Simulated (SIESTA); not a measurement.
Worked example: self-consistent single point of Ti₃In (Fm-3m, 4 atoms in the cell) in SIESTA

Method: GGA PBEsol, numerical atomic orbitals DZP, PseudoDojo PBEsol standard norm-conserving potentials (rewritten from UPF to PSML) (SIESTA).

Input as run:

```
# files in the folder: Ti.psml In.psml (PseudoDojo PBEsol standard)
SystemName  Ti3In
SystemLabel ti3in

NumberOfAtoms                4
NumberOfSpecies              2
%block ChemicalSpeciesLabel
  1 22 Ti
  2 49 In
%endblock ChemicalSpeciesLabel
LatticeConstant              1.0 Ang
%block LatticeVectors
     0.000000000    3.321060000    3.321060000
     3.321060000    0.000000000    3.321060000
     3.321060000    3.321060000    0.000000000
%endblock LatticeVectors
AtomicCoordinatesFormat      Ang
%block AtomicCoordinatesAndAtomicSpecies
     4.981590000    4.981590000    4.981590000  1
     1.660530000    1.660530000    1.660530000  1
     0.000000000    0.000000000    0.000000000  1
     3.321060000    3.321060000    3.321060000  2
%endblock AtomicCoordinatesAndAtomicSpecies

XC.functional                GGA
XC.authors                   PBEsol
PAO.BasisSize                DZP
PAO.EnergyShift              0.01 Ry
MeshCutoff                   400 Ry
%block kgrid.MonkhorstPack
    8   0   0  0.0
    0   8   0  0.0
    0   0   8  0.0
%endblock kgrid.MonkhorstPack
OccupationFunction           FD
ElectronicTemperature        1160.45 K
Spin                         polarized
%block DM.InitSpin
  1 +0.00
  2 +0.00
  3 +1.00
  4 +0.00
%endblock DM.InitSpin

MaxSCFIterations             150
SCF.Mixer.Method             Pulay
SCF.Mixer.Weight             0.1
SCF.Mixer.History            6
SCF.DM.Tolerance             1.0E-04
Diag.ParallelOverK           true
WriteForces                  true
Charge.Mulliken              end
```

Log, with long lists cut:

```
reinit: Reading from file input.fdf

reinit: System Name: Ti3In
reinit: System Label: ti3in

NOTE on units for spin output:
{S} is the spin magnetic moment, in units of the Bohr magneton,
assuming a g-factor for the electron spin of exactly 2.
The spin magnetic moment is then numerically equal to the charge inbalance,
in units of electrons, between the spin-up and -down channels.

coor:   Atomic-coordinates input format  =     Cartesian coordinates
coor:                                          (in Angstroms)

siesta: Atomic coordinates (Bohr) and species
siesta:      9.41384   9.41384   9.41384  1        1
siesta:      3.13795   3.13795   3.13795  1        2
siesta:      0.00000   0.00000   0.00000  1        3
siesta:      6.27589   6.27589   6.27589  2        4

siesta: System type = bulk

initatomlists: Number of atoms, orbitals, and projectors:      4    75    72

siesta: ******************** Simulation parameters ****************************
redata: Spin configuration                          = collinear
redata: Time-Reversal Symmetry                      = T
redata: Number of Atomic Species                    =        2
redata: Mesh Cutoff                                 =   400.0000 Ry
redata: Net charge of the system                    =     0.0000 |e|
redata: Min. number of SCF Iter                     =        0
redata: Max. number of SCF Iter                     =      150
redata: SCF convergence failure will abort job
redata: SCF mix quantity                            = Hamiltonian
redata: Mix DM or H after convergence               =   F
redata: Recompute H after scf cycle                 =   F
redata: Mix DM in first SCF step                    =   T
redata: No kicks to SCF
redata: DM Mixing Weight for Kicks                  =     0.5000
redata: Require Harris convergence for SCF          =   F
redata: Harris energy tolerance for SCF             =     0.000100 eV
   [... lines left out ...]
diag: Used triangular part                          = Lower
diag: Absolute tolerance                            =  0.100E-15
diag: Orthogonalization factor                      =  0.100E-05
diag: Memory factor                                 =  1.0000

superc: Internal auxiliary supercell:     5 x     5 x     5  =     125
superc: Number of atoms, orbitals, and projectors:    500   9375   9000

                        Single-point calculation

superc: Internal auxiliary supercell:     5 x     5 x     5  =     125
superc: Number of atoms, orbitals, and projectors:    500   9375   9000

outcell: Unit cell vectors (Ang):
        0.000000    3.321060    3.321060
        3.321060    0.000000    3.321060
        3.321060    3.321060    0.000000

outcell: Cell vector modules (Ang)   :    4.696688    4.696688    4.696688
outcell: Cell angles (23,13,12) (deg):     60.0000     60.0000     60.0000
outcell: Cell volume (Ang**3)        :     73.2589
new_DM -- step:     1
Initializing Density Matrix...

Attempting to read DM from file... Failed...
DM filled with atomic data (user-defined):

InitMesh: MESH = 48 x 48 x 48 = 110592
InitMesh: Mesh cutoff (required, used) =   400.000   433.004 Ry

stepf: Fermi-Dirac step function
        iscf     Eharris(eV)        E_KS(eV)     FreeEng(eV)     dDmax    Ef(eV) dHmax(eV)
   scf:    1    -6614.878305    -6638.864102    -6639.054368  0.735472 -4.429370  7.051671
     spin moment: {S} , |S| = {        0.0        0.0    0.96575 }     0.96575
   scf:    2    -6641.570334    -6640.335271    -6640.528434  0.049233 -4.632599  4.734383
     spin moment: {S} , |S| = {        0.0        0.0    0.97194 }     0.97194
   scf:    3    -6643.121249    -6641.957062    -6642.160683  0.071833 -5.096538  2.652504
     spin moment: {S} , |S| = {        0.0        0.0    1.05487 }     1.05487
   scf:    4    -6642.450390    -6642.272048    -6642.479930  0.036820 -5.342863  1.835849
     spin moment: {S} , |S| = {        0.0        0.0    1.12573 }     1.12573
   scf:    5    -6642.181303    -6642.287039    -6642.492314  0.039681 -5.349875  1.273604
     spin moment: {S} , |S| = {        0.0        0.0    1.19399 }     1.19399
   scf:    6    -6642.132820    -6642.215515    -6642.421436  0.008400 -5.351214  1.777469
   [... lines left out ...]
   scf:   15    -6642.394665    -6642.394765    -6642.574816  0.000184 -5.339544  0.003502
     spin moment: {S} , |S| = {        0.0        0.0    1.83270 }     1.83270
   scf:   16    -6642.394738    -6642.394751    -6642.574818  0.000199 -5.339815  0.002483
     spin moment: {S} , |S| = {        0.0        0.0    1.82961 }     1.82961
   scf:   17    -6642.395293    -6642.395021    -6642.574825  0.000687 -5.339786  0.001515
     spin moment: {S} , |S| = {        0.0        0.0    1.83351 }     1.83351
   scf:   18    -6642.395690    -6642.395353    -6642.574829  0.000737 -5.339515  0.000898
     spin moment: {S} , |S| = {        0.0        0.0    1.83988 }     1.83988
   scf:   19    -6642.395518    -6642.395436    -6642.574830  0.000204 -5.339481  0.000738
     spin moment: {S} , |S| = {        0.0        0.0    1.84112 }     1.84112
   scf:   20    -6642.395494    -6642.395465    -6642.574830  0.000068 -5.339487  0.000554
     spin moment: {S} , |S| = {        0.0        0.0    1.84129 }     1.84129
SCF Convergence by DM+H criterion
max |DM_out - DM_in|         :     0.0000680965
max |H_out - H_in|      (eV) :     0.0005538662
SCF cycle converged after 20 iterations

Using DM_out to compute the final energy and forces

siesta: E_KS(eV) =            -6642.3955

siesta: E_KS - E_eggbox =     -6642.3955

siesta: Atomic forces (eV/Ang):
     1   -0.000037   -0.000037   -0.000037
     2    0.000037    0.000037    0.000037
     3   -0.000000    0.000000   -0.000000
     4   -0.000000   -0.000000    0.000000
   Tot   -0.000000    0.000000   -0.000000
   Max    0.000037
   Res    0.000026    sqrt( Sum f_i^2 / 3N )
   Max    0.000037    constrained

Stress tensor Voigt[x,y,z,yz,xz,xy] (kbar):       57.79       57.79       57.79       -0.09       -0.09       -0.09
(Free)E + p*V (eV/cell)    -6645.2171
Target enthalpy (eV/cell)    -6642.5748

siesta: Program's energy decomposition (eV):
siesta: Ebs     =     -1361.807808
siesta: Eions   =      9409.567747
siesta: Ena     =      1244.074830
siesta: Ekin    =      3055.345477
siesta: Enl     =      -367.745268
siesta: Eso     =         0.000000
siesta: Edftu   =         0.000000
siesta: DEna    =        78.857328
siesta: DUscf   =         1.901175
siesta: DUext   =         0.000000
siesta: Ex      =     -1156.205038
siesta: Ec      =       -89.056223
siesta: Exc     =     -1245.261261
siesta: Eharris =     -6642.395494
siesta: Etot    =     -6642.395465
siesta: FreeEng =     -6642.574830

siesta: Stress tensor (static) (eV/Ang**3):
siesta:     0.036067   -0.000054   -0.000054
siesta:    -0.000054    0.036067   -0.000054
siesta:    -0.000054   -0.000054    0.036067

siesta: Cell volume =         73.258861 Ang**3

siesta: Pressure (static):
siesta:                Solid            Molecule  Units
siesta:          -0.00039282         -0.00039280  Ry/Bohr**3
siesta:          -0.03606708         -0.03606542  eV/Ang**3
siesta:         -57.78583280        -57.78317465  kBar

mulliken: Atomic and Orbital Populations:

   [... lines left out ...]
mulliken: Spin DOWN

Species: Ti
Atom  Qatom  Qorb
               3s      4s      4s      3py     3pz     3px     4py     4pz
               4px     3dxy    3dyz    3dz2    3dxz    3dx2-y2 3dxy    3dyz
               3dz2    3dxz    3dx2-y2
   1  5.671   0.935   0.015   0.125   0.986   0.986   0.986   0.163   0.163
              0.163   0.204   0.204   0.315   0.204   0.315  -0.014  -0.014

             -0.027  -0.014  -0.027
   2  5.671   0.935   0.015   0.125   0.986   0.986   0.986   0.163   0.163
              0.163   0.204   0.204   0.315   0.204   0.315  -0.014  -0.014

             -0.027  -0.014  -0.027
   3  5.309   0.935   0.221   0.047   1.000   1.000   1.000   0.121   0.121
              0.121   0.156   0.156   0.173   0.156   0.173  -0.012  -0.012

             -0.018  -0.012  -0.018

Species: In
Atom  Qatom  Qorb
               5s      5s      5py     5pz     5px     5py     5pz     5px
               4dxy    4dyz    4dz2    4dxz    4dx2-y2 5dxy    5dyz    5dz2
               5dxz    5dx2-y2
   4  6.929   0.387   0.128   0.189   0.189   0.189   0.150   0.150   0.150
              0.985   0.985   1.004   0.985   1.004   0.066   0.066   0.116

              0.066   0.116

mulliken: Qtot =       23.579

Mulliken Atomic Populations:
Atom #   charge [q] valence [e]      Sz [e]  Species
     1     0.334889   11.665111    0.323836  Ti
     2     0.334889   11.665111    0.323836  Ti
     3     0.120109   11.879891    1.260926  Ti
     4    -0.789887   13.789887   -0.067308  In
 Total    -0.000000                1.841291
```

The run converged in 20 iterations.

The starting cell comes from a database of computed structures (which also holds hypothetical and non-ambient phases and stackings), without a prior relaxation at this level. The magnetic order is the one reached from the typed start; others were not searched systematically. Values carry the incompleteness of an atom-centred basis. With a pressure of about -6 GPa the cell is away from its equilibrium volume at this level.

Cost on one core of a shared machine: roughly 3 min.
